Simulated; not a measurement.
Surface energy of the (302) surface of tetragonal indium in its 1x1 cell, outermost plane spacing 0.51 Å in the ideal cut, worked from total energies, which count from the potentials' own zero.

These are PBE (plane waves to 420 eV, PAW) values and carry that method's errors.

Slab: 21 atoms, 10.1 Å thick at the start (thin: gaps and levels are the slab's own); k 11x3x1, smearing 0.1 eV, dipole-corrected; all atoms relaxed; symmetry of the start imposed; no spin, no spin-orbit, no U.

```tsv
quantity	value
slab, In21	-117552.5785 eV
bulk cell, In, on the slab's in-plane mesh	-5597.8456 eV
area of one face	54.243 Å²
```

Task: What surface energy follows, as the mean over the slab's two faces?

Result: the slab holds N = 21 bulk cells, so E(slab) − N·E(bulk) = 2.180 eV. Divided by 2A = 108.49 Å² this is 20.1 meV/Å², and with 1 eV/Å² = 16.02 J/m², γ = 0.32 J/m².
